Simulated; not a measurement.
The starting structures come from a database of crystals and need not be the phases stable at ambient conditions.

Consider the following.

```yaml
crystal:
  lattice:
    - [4.63327, 0.00000, 0.00000]
    - [-2.31663, 4.01253, 0.00000]
    - [0.00000, 0.00000, 7.60243]
  atoms:
    - { symbol: Cd, position: [0.33333, 0.66667, 0.00036] }
    - { symbol: Cd, position: [0.66667, 0.33333, 0.50036] }
    - { symbol: Te, position: [0.33333, 0.66667, 0.37464] }
    - { symbol: Te, position: [0.66667, 0.33333, 0.87464] }
```

Space group of this cell: P6_3mc, wurtzite. The cell is taken as given.

The numbers are results of r2SCAN (plane waves, PAW), not measurements.

The current runs along the normal of the first two printed vectors; no spin-orbit coupling. Scaled by the factor s: both lengths across the current (ions clamped). Meshes 12×12×4 and 12×12 across the current in all rows.

| s | mean pressure (GPa) | band gap (eV) |
|---|---|---|
| 0.98 | 1.7 | ? |
| 1.00 | -0.1 | 1.20 |
| 1.02 | -1.5 | 1.10 |

**Question.** Take the slope of the band gap against ln s from the two given rows, extrapolate to s = 0.98, and say what the run there gives.

**Answer.** Slope = (1.10 − 1.20) / ln 1.02 = -5.05 eV. The line gives 1.20 + (-5.05) × ln 0.98 = 1.30 eV. The run gives 1.31 eV, which agrees with the line within the rounding of the given gaps.
